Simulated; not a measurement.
ZrN: response to strain

Start from ZrN in the rock salt structure (space group Fm-3m, No. 225; relaxed with 0.1 eV smearing).

```yaml
crystal:
  lattice:
    - [0.00000, 2.29754, 2.29754]
    - [2.29754, 0.00000, 2.29754]
    - [2.29754, 2.29754, 0.00000]
  atoms:
    - { symbol: N, position: [0.00000, 0.00000, 0.00000] }
    - { symbol: Zr, position: [0.50000, 0.50000, 0.50000] }
```

Cartesian axes are those of the cell as printed.

Strains are applied to the cell and any free atomic positions relax; under stress the whole cell relaxes.

Levels (PAW): PBE (420 eV, no SOC); r2SCAN (500 eV, no spin-orbit coupling).

The base cell above is that of PBE; each level relaxes its own structures.

Notes on the quantities. energy relative to the base: free energy F.

```csv
case,"energy relative to the base, PBE","energy relative to the base, r2SCAN"
isotropic strain +3.86 %,+111 meV/atom,?
uniaxial strain ε_xx = −2.70 %,+16 meV/atom,+17 meV/atom
uniaxial strain ε_yy = −0.16 %,+0.1 meV/atom,+0.1 meV/atom
"strain tensor (xx, yy, zz, yz, xz, xy) = (+0.55, −1.08, +0.08, −1.56, −0.49, +1.13) %",+9.9 meV/atom,+10 meV/atom
"uniaxial stress, 3 GPa compression along z",+0.7 meV/atom,?
```

**Question.** Some entries are withheld; estimate them.

**Answer.** 
- isotropic strain +3.86 %, energy relative to the base, r2SCAN: +117 meV/atom
- uniaxial stress, 3 GPa compression along z, energy relative to the base, r2SCAN: +0.6 meV/atom

The two levels differ by at most about 5.5 meV/atom. They put the cases in the same order.

Beyond what the load breaks, stability against distortions was not tested. The final runs are not spin-polarised. An odd electron count without spin: ZrN.
